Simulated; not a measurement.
Start from SnS in the GeS type structure (space group Pnma, No. 62; a = 10.912 Å, b = 3.953 Å, c = 4.112 Å).

Method: PBEsol-D3(BJ), without spin-orbit coupling.

One change was made to it. Results:

| quantity | base | after |
|---|---|---|
| band gap | 0.30 eV | about 0.01 eV (nearly closed) |
| volume per atom | 22.17 Å³ | 21.33 Å³ |

Task: Which of these changes matches the shifts?
(A) pressure 4.5 GPa
(B) pressure −1 GPa
(C) pressure 22.5 GPa
(D) pressure 2.1 GPa

Result: D, pressure 2.1 GPa. For comparison, the volume per atom in the other runs: pressure 4.5 GPa gives 20.54 Å³; pressure −1 GPa gives 22.67 Å³; pressure 22.5 GPa gives 17.49 Å³.

The mesh was chosen for an insulator and is coarse for a closed or nearly closed gap. Load acts through the strain it causes; cell and atoms are relaxed under it. No phonon test of stability was made. Competing high-pressure phases were not computed. The final runs are not spin-polarised. Along this pressure series the atoms shift steadily towards the more symmetric Cmcm structure, which is reached between 4.5 GPa and 9 GPa; the cell at 22.5 GPa is Cmcm. The zero or small gap of SnS under pressure 2.1 GPa, SnS under pressure 4.5 GPa and SnS under pressure 22.5 GPa can change with the level of theory.
